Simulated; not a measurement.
**SiSe2 (Ibam, No. 72, 6 atoms in the cell; start mp-1179443)**

All values below come from HSE06 (PAW).

Run with plane-wave cutoff 460 eV, 6×6×6 k mesh, Fermi–Dirac smearing 0.01 eV, scalar-relativistic PAW data made under PBE.

Cell (relaxed at this level):

```cif
data_Se4Si2
_chemical_formula_sum 'Si2 Se4'
_space_group_name_H-M_alt 'P 1'
_space_group_IT_number 1
_cell_length_a 7.00057
_cell_length_b 7.00057
_cell_length_c 7.00057
_cell_angle_alpha 123.805
_cell_angle_beta 78.344
_cell_angle_gamma 130.216
loop_
_space_group_symop_operation_xyz
  'x, y, z'
loop_
_atom_site_label
_atom_site_type_symbol
_atom_site_fract_x
_atom_site_fract_y
_atom_site_fract_z
_atom_site_occupancy
Si1 Si 0.75000 0.75000 0.00000 1
Si2 Si 0.25000 0.25000 0.00000 1
Se1 Se 0.38773 0.68808 0.07582 1
Se2 Se 0.61227 0.31192 0.92418 1
Se3 Se 0.11227 0.18808 0.30035 1
Se4 Se 0.88773 0.81192 0.69965 1
```

* **band gap**: 3.24 eV (indirect)
* **smallest direct gap on the k points sampled**: 3.42 eV
* **direct gap at Γ**: 4.25 eV

Note: the relaxation could not lower the start's symmetry, so the cell can be a saddle point above a distorted one; the cell has widely spaced chains of edge-sharing SiSe4 tetrahedra and the level no dispersion term, so their spacing and the moduli can rest on weak binding.

Spin–orbit coupling is not included.

The computed numbers hold no vibrational or temperature effects.

A start named mp-… is a Materials Project structure, which need not be a measured phase.
